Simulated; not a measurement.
Pressure series in Eu

The parent structure is Eu in the bcc (W type) structure (space group Im-3m, No. 229; a = 4.233 Å; ferromagnetic).

Cell and atoms are relaxed at each pressure.

Method: PBEsol, PAW, 420 eV (without spin-orbit coupling), earlier PAW set.

| pressure (GPa) | volume per atom (Å³/atom) |
|---|---|
| -2 | 44.821 |
| -1 | 40.625 |
| 0 | 37.923 |
| 0.3 | 37.247 |
| 0.7 | 36.410 |
| 1.5 | ? |
| 3 | 32.828 |
| 5 | 30.611 |
| 10 | 26.680 |

Task: Fit the third-order Birch–Murnaghan form P(V) = (3B₀/2)[(V₀/V)^(7/3) − (V₀/V)^(5/3)]·[1 + (3/4)(B₀′ − 4)((V₀/V)^(2/3) − 1)] (squares taken in P) to the rows shown and predict the withheld row.

Result: Least squares on the printed values gives V₀ = 37.965 Å³/atom, B₀ = 16.3 GPa, B₀′ = 3.3; this predicts 35.016 Å³/atom, and the run gives 34.984 Å³/atom, 0.032 lower.

Measured bulk modulus of Eu: 10.9 GPa (room temperature; as listed in arXiv:1012.3782); the computed value is for a static lattice, so the two differ by thermal effects too. A miss this large can also come from another phase or magnetic state, or from a fault of the measured value.

Other magnetic orders, which the real material may have, were not ruled out. The state of the 4f shell was not checked for lower solutions. Load acts through the strain it causes; cell and atoms are relaxed under it. No phonon test of stability was made. Competing high-pressure phases were not computed.
